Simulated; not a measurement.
LiAlO2 (R-3m, No. 166; cell taken from a computed entry): properties by level of theory

```tsv
level (code)	lattice parameter a (Å)	lattice parameter c (Å)
LDA	(withheld)	(withheld)
PBE	2.826	14.351
PBEsol	(withheld)	14.189
PBE-D3(BJ)	2.799	(withheld)
PBE-D4	2.807	14.160
r²SCAN	(withheld)	14.162
```

Q: Complete the blanks.

A: 
- LDA, lattice parameter a (Å): 2.772
- LDA, lattice parameter c (Å): 13.944
- PBEsol, lattice parameter a (Å): 2.802
- PBE-D3(BJ), lattice parameter c (Å): 14.100
- r²SCAN, lattice parameter a (Å): 2.797

Caveats: the relaxation could not lower the start's symmetry, so the cell can be a saddle point above a distorted one (LDA, PBE, PBEsol, PBE-D3(BJ), PBE-D4, r²SCAN). The program's density-functional and Hartree–Fock values are scalar-relativistic unless marked +SOC, with PAW data made under PBE.

The computed numbers hold no vibrational or temperature effects.
